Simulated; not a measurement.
Charge-transition levels above the valence-band maximum in beta Ga2O3 (eV), each at one geometry relaxed with PBE and evaluated with PBE, r2SCAN. Host gaps: PBE 2.01 eV, r2SCAN 2.65 eV. Details: 120-site cell; 2×2×2 shifted k-points; charged states image-corrected; no spin–orbit coupling; energies good to tenths of an eV; flagged in the runs: for some of the defects a doubtful potential alignment, a host whose relaxation on this sampling wasn't shown to rest, a strain field that reaches the edge of the cell. The rows are drawn at random from this host's settled ones; left out are rows whose spin state changes with the functional and levels within 0.3 eV of a band edge at the highest level.

```tsv
defect	PBE	r2SCAN
Ir on the Ga site [the Ga(2) site] (+2/+1)	0.38	0.50
Ir on the Ga site [the Ga(2) site] (+1/0)	1.40	1.59
Bi on the Ga site [the Ga(2) site] (+1/0)	0.92	1.18
Bi on the Ga site [the Ga(2) site] (+2/+1)	0.68	0.96
S on the O site [the O(2) site] (+1/0)	0.18	0.31
O interstitial started as a split pair with O [started at split with O(2)] (+1/0)	0.33	0.45
```

PBE less r2SCAN: over the 6 rows with both numbers, mean -0.18 eV, median -0.16 eV, mean size 0.18 eV, from -0.28 to -0.12 eV.
